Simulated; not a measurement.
The reference is ZnInGaO4 in a model with Ga and Zn ordered on separate sites (space group R3m, No. 160; a = 3.356 Å, c = 26.114 Å (hexagonal axes)).

All numbers come from PBE, PAW, 420 eV (no spin-orbit coupling), earlier PAW set.

For the base:

| Item | Value |
|---|---|
| Smallest direct gap | 1.11 eV |
| Shortest interatomic distance | 1.938 Å |

It is then changed as follows: every Ga is replaced by B, then cell and atoms are relaxed.

Tabulated Pauling electronegativity and covalent radius: Ga 1.81, 1.22 Å; B 2.04, 0.84 Å.

**Question.** What does the calculation give for the smallest direct gap after the change?

**Answer.** The smallest direct gap increases by 0.331 eV, from 1.11 eV to 1.45 eV. The fundamental gap falls instead: it is direct at 1.11 eV before the change and indirect at 0.78 eV after it.

**Question.** How does this affect the shortest interatomic distance?

**Answer.** The shortest interatomic distance drops by 0.552 Å (1.938 Å → 1.386 Å).

No phonon test of stability was made. As relaxed here, ZnInBO4 is a hypothetical phase, not in the database extracts checked. It kept the space group R3m, but its cell changed shape markedly (c fell from 26.114 Å to 21.216 Å) and B ended with only two close O neighbours, where Ga had five. The short B–O distance belongs to this changed coordination, and a structure of lower symmetry may lie lower in energy.
